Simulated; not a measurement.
## SnS2: Ti on a Sn site

Take a 27-atom supercell of SnS2 in the CdI2 type structure (space group P-3m1, No. 164; a = 3.626 Å, c = 5.574 Å; layered, stacked along the Cartesian z axis) at its relaxed geometry as the base.

Now apply this change: one Sn atom is replaced by Ti, atoms relaxed at fixed cell, starting from a slightly rattled geometry.

Method: PBEsol-D3(BJ) (PAW, spin-orbit coupling left out), earlier PAW set. k-mesh 4×3×3 (Γ-centred); smearing 0.01 eV (Fermi–Dirac).

```json
{
 "pressure": "-0.9 GPa (base 0.0 GPa)",
 "gap_of_the_supercell": "0.47 eV (base 1.04 eV)",
 "total_moment_of_the_cell": "0.0 μB",
 "largest_displacement_of_a_host_atom_from_its_site_in_the_perfect_cell": "0.17 Å",
 "shift_of_the_substituted_atom_off_its_lattice_site": "0.26 Å"
}
```

Cost of the whole job for the changed cell (relaxation, final SCF and bands): very roughly 60 core-minutes.

The cell is small, so the values are those of an ordered compound at a high defect concentration; dilute-limit values will differ. The starting moment on Ti died away, as expected for Ti4+ (d0) on a Sn4+ site. The defect cell is spin-polarised and ends with 0.0 μB.
